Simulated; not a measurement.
Cell of MoSe2 on SnS2 (SnS2 octahedral (1T); MoSe2 trigonal-prismatic (1H); layers strained to one cell), atoms relaxed in a fixed cell:

```xyz
48
Lattice="9.6948 0.0000 0.0000 -4.8474 8.3959 0.0000 0.0000 0.0000 27.5000" Properties=species:S:1:pos:R:3 pbc="T T T"
S      2.0672     0.3989     8.9365
S      1.3848     3.9973     8.9361
S      0.6932     7.5966     8.9361
S      4.8474     2.7986     8.9338
S      4.1593     6.4062     8.9365
S      8.3157     1.5908     8.9365
S     -2.0780     5.1980     8.9361
Sn     0.0000     0.0000    10.4312
Sn    -0.6912     3.5963    10.4189
Sn    -1.3874     7.1964    10.4189
Sn     2.7687     2.3994    10.4169
Sn     2.0785     5.9992    10.4189
Sn     6.2325     1.1980    10.4169
Sn     5.5410     4.7985    10.4169
S      0.6914     2.0077    11.9120
S      0.0000     5.5973    11.9092
S      4.1447     0.7997    11.8959
S      3.4676     4.4067    11.8959
S      2.7630     7.9909    11.9120
S      6.9299     3.1895    11.8959
S     -3.4544     6.7933    11.9120
Se     8.0807     0.9435    15.1789
Se     6.4510     3.7407    15.1971
Se     4.8374     6.5263    15.1789
Se     1.6241     0.9261    15.1789
Se    -0.0029     3.7302    15.1758
Se    -1.6155     6.5334    15.1758
Se     4.8614     0.9388    15.1971
Se     3.2298     3.7164    15.1971
Se     1.6184     6.5283    15.1758
Mo     0.0000     0.0000    16.8684
Mo    -1.6186     2.8049    16.8757
Mo    -3.2346     5.6050    16.8762
Mo     3.2384    -0.0007    16.8757
Mo     1.6106     2.7922    16.8762
Mo     0.0000     5.5973    16.8689
Mo     6.4714    -0.0012    16.8762
Mo     4.8474     2.7986    16.8916
Mo     3.2276     5.5917    16.8757
Se     8.0840     0.9362    18.5669
Se     6.4644     3.7400    18.5750
Se     4.8420     6.5328    18.5669
Se     1.6162     0.9269    18.5669
Se    -0.0017     3.7339    18.5671
Se    -1.6130     6.5305    18.5671
Se     4.8541     0.9276    18.5750
Se     3.2237     3.7284    18.5750
Se     1.6146     6.5276    18.5671
```

Level of theory: PBE+D3(BJ) (plane waves to 420 eV, PAW). Spin–orbit coupling is left out; the runs are not spin-polarised. Its k-point mesh 4×4×1, Fermi–Dirac width 0.01 eV. A dipole correction is on.

**Question.** Give the plane-averaged electrostatic potential energy of an electron along the normal (the smooth PAW potential), about its mean over the cell, from 5 Å under the lowest atom to 5 Å over the highest.

**Answer.** 
```
z (Å) | V (eV)
    4.010 | ############################## 4.08
    4.154 | ############################## 4.08
    4.297 | ############################## 4.08
    4.440 | ############################## 4.08
    4.727 | ############################## 4.08
    4.870 | ############################## 4.08
    5.013 | ############################## 4.08
    5.156 | ############################## 4.08
    5.299 | ############################## 4.08
    5.443 | ############################## 4.08
    5.586 | ############################## 4.08
    5.872 | ############################## 4.08
    6.016 | ############################## 4.08
    6.159 | ############################## 4.07
    6.302 | ############################## 4.07
    6.445 | ############################## 4.06
    6.589 | ############################## 4.06
    6.732 | ############################## 4.04
    7.018 | ############################## 3.98
    7.161 | ############################## 3.93
    7.305 | ############################## 3.84
    7.448 | ############################## 3.70
    7.591 | ############################# 3.49
    7.734 | ############################# 3.15
    7.878 | ############################ 2.63
    8.164 | ######################### 0.44
    8.307 | ####################### -1.48
    8.451 | #################### -3.49
    8.594 | ################## -5.08
    8.737 | ################# -6.10
    8.880 | ################ -6.74
    9.023 | ############### -7.16
    9.310 | ############### -7.43
    9.453 | ############### -7.30
    9.596 | ############### -7.09
    9.740 | ################ -6.79
    9.883 | ################ -6.31
   10.026 | ################# -5.49
   10.169 | ################### -4.46
   10.456 | #################### -3.49
   10.599 | ################### -4.02
   10.742 | ################## -4.99
   10.885 | ################# -5.96
   11.029 | ################ -6.61
   11.172 | ################ -6.98
   11.315 | ############### -7.23
   11.602 | ############### -7.46
   11.745 | ############### -7.33
   11.888 | ################ -7.00
   12.031 | ################ -6.49
   12.174 | ################# -5.69
   12.318 | ################### -4.42
   12.461 | ##################### -2.58
   12.747 | ########################## 1.09
   12.891 | ########################### 2.13
   13.034 | ############################ 2.75
   13.177 | ############################# 3.12
   13.320 | ############################# 3.31
   13.464 | ############################# 3.36
   13.607 | ############################# 3.29
   13.893 | ############################ 2.71
   14.036 | ########################### 2.10
   14.180 | ########################## 1.07
   14.323 | ######################## -0.64
   14.466 | ##################### -2.66
   14.609 | ################### -4.24
   14.753 | ################## -5.19
   15.039 | ################# -6.07
   15.182 | ################ -6.26
   15.326 | ################ -6.39
   15.469 | ################ -6.51
   15.612 | ################ -6.61
   15.755 | ################ -6.65
   15.898 | ################ -6.64
   16.185 | ############# -8.59
   16.328 | ########## -11.28
   16.471 | ###### -14.27
   16.615 | ### -16.81
   16.758 | # -18.43
   16.901 |  -18.84
   17.044 | # -17.99
   17.331 | ####### -13.24
   17.474 | ########### -10.24
   17.617 | ############## -7.86
   17.760 | ################ -6.77
   17.904 | ################ -6.61
   18.047 | ################ -6.63
   18.190 | ################ -6.57
   18.477 | ################ -6.35
   18.620 | ################# -6.20
   18.763 | ################# -5.97
   18.906 | ################# -5.58
   19.049 | ################## -4.92
   19.193 | #################### -3.76
   19.336 | ###################### -1.97
   19.622 | ########################### 1.53
   19.766 | ############################ 2.40
   19.909 | ############################# 2.95
   20.052 | ############################# 3.30
   20.195 | ############################# 3.54
   20.339 | ############################# 3.69
   20.482 | ############################## 3.78
   20.768 | ############################## 3.89
   20.911 | ############################## 3.92
   21.055 | ############################## 3.93
   21.198 | ############################## 3.95
   21.341 | ############################## 3.95
   21.484 | ############################## 3.96
   21.628 | ############################## 3.96
   21.914 | ############################## 3.97
   22.057 | ############################## 3.97
   22.201 | ############################## 3.97
   22.344 | ############################## 3.97
   22.487 | ############################## 3.97
   22.630 | ############################## 3.97
   22.773 | ############################## 3.97
   23.060 | ############################## 3.97
   23.203 | ############################## 3.97
   23.346 | ############################## 3.97
   23.490 | ############################## 3.97
```
